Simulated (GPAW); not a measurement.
Converging the k-point mesh: AlN (R3m, 2 atoms in the cell)

```
CELL_PARAMETERS angstrom
      0.00000     2.20095     2.20095
      2.20095     0.00000     2.20095
      2.20095     2.20095     0.00000
ATOMIC_POSITIONS crystal
  Al 0.00656 0.00656 0.00656
  N  0.25000 0.25000 0.25000
```

Method: PBEsol, GPAW PAW datasets PBEsol (made by gpaw-setup) (plane waves; GPAW).

Base settings: mode = pw; ecut = 950 eV; xc = PBEsol; kpts = 5 5 5; mesh shift (steps) = 0 0 0; occupations.name = fermi-dirac; occupations.width = 0.05 eV; nbands = -8; convergence.density = 1e-05 e/electron; convergence.energy = 1e-05 eV/electron.

The second cell is the first with its lattice scaled by 0.98.

Only quantities that move along the ladder and can be compared are tabulated.

The count of work is k-points × plane waves × bands × iterations; it is no time. Core times come from one kind of shared machine, to one figure; runs under 30 s give none.

The starting cell has typed, rounded lattice constants, without a prior relaxation at this level. Its lattice was rescaled by up to half a per cent. One atom was moved a little off its site on purpose.

```csv
kpts,free energy less the last step's (meV/atom),energy of the compressed cell less the first (meV/atom),largest difference of a force vector from the last step's (eV/Å),gap on the mesh (eV),count of work / last,core time / last (rough)
2 2 2,737.63,37.35,0.014,2.597,0.0039,–
4 4 4,19.46,19.04,0.002,3.065,0.015,–
5 5 5,4.14,18.85,0.001,3.660,0.018,–
7 7 7,0.25,18.85,0.000,3.392,0.040,–
9 9 9,0.02,18.84,0.000,3.276,0.087,0.1
11 11 11,0.00,18.84,0.001,3.217,0.13,0.1
14 14 14,0.00,18.85,0.000,3.095,0.30,0.4
17 17 17,0.00,18.84,0.000,3.146,0.42,0.5
18 18 18,0.00,18.84,0.000,3.095,0.50,0.7
23 23 23,0.00,18.84,0.000,3.123,1.0,1
```

Coarsest kpts that holds the free energy within 2 meV/atom of the last step, with all finer ones: 7 7 7, at 0.040 of the last step's count of work; the step before is off by 4.1 meV/atom.

Coarsest kpts that holds the energy of the compressed cell less the first within 1 meV/atom of the last step, with all finer ones: 4 4 4, at 0.015 of the last step's count of work; the step before is off by 19 meV/atom.

The energy difference between the two cells stays within 1 meV/atom of the last step's from 4 4 4 on, the total only from 7 7 7 on: much of the error is common to both cells and cancels.

The gap on the mesh jumps up and down from mesh to mesh; it is no smooth measure of convergence.
